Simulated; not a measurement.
Defect calculation: Ru vacancy + Ta on the Ru site in hcp Ru

Level of theory: PBE, PAW (plane waves to 420 eV). Set-up: 48-site cell; 4×4×4 shifted k-points; start: the Ru site; Ru 2.66 Å away; no spin–orbit coupling; not converged in cell size; the relaxation kept the symmetry of the starting site; relaxed from one start, so a lower configuration may exist; flagged in the runs: a host that isn't quite at rest in this cell.

Neighbours after relaxation, in Å: of the emptied site: Ta 2.54, Ru 2.62, Ru 2.62, Ru 2.65, Ru 2.67, Ru 2.67, Ru 2.71, Ru 2.71 (the shell may go on); of the Ta atom: Ru 2.65, Ru 2.65, Ru 2.67, Ru 2.67, Ru 2.75, Ru 2.75, Ru 2.75, Ru 2.76 (the shell may go on).

Formation energies E_f are those of the neutral cell. Chemical conditions: impurity bounded by its compound with the host (Δμ(Ru) = 0.00 eV, Δμ(Ta) = -0.62 eV, bounded by TaRu (P4/mmm); only phases computed here count, gases as isolated molecules at 0 K). Reference phases: Ru: hcp Ru, Ta: bcc Ta.

| charge | moment (μB) | largest move off a lattice site (Å) | E_f, impurity bounded by its compound with the host (eV) |
|---|---|---|---|
| 0 | not spin-polarised | 0.12 | 2.54 |

Flagged in the runs: a host that isn't quite at rest in this cell.

All states together cost very roughly 30 core-minutes.
